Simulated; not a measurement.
For SiO₂ (Fd-3m, No. 227, 6 atoms in the cell; start mp-8352; a measured phase of this formula has another space group), PBE (PAW) gives:

| Item | Result |
|---|---|
| equilibrium lattice constant a | 7.462 Å |
| bulk modulus | 146 GPa |
| cohesive energy | 6.38 eV/atom |

Q: What does r²SCAN (PAW) give for the same quantities?

A: 
- lattice constant a: 7.402 Å (drops by 0.8 %)
- bulk modulus: 158 GPa (rises by 8.2 %)
- cohesive energy: 6.45 eV/atom (increases by 0.07 eV/atom)

Changes are worked out from the printed values.

Unless a cell is named, each level is at its own relaxed cell (PBE 17.31, r²SCAN 16.90 Å³/atom).

Caveats: the bulk modulus is −V dP/dV from two relaxed cells at ±2 % in volume (PBE, r²SCAN); the relaxation could not lower the start's symmetry, so the cell can be a saddle point above a distorted one (PBE, r²SCAN). The program's density-functional and Hartree–Fock values are scalar-relativistic unless marked +SOC, with PAW data made under PBE.

A start named mp-… is a Materials Project structure, which need not be a measured phase.
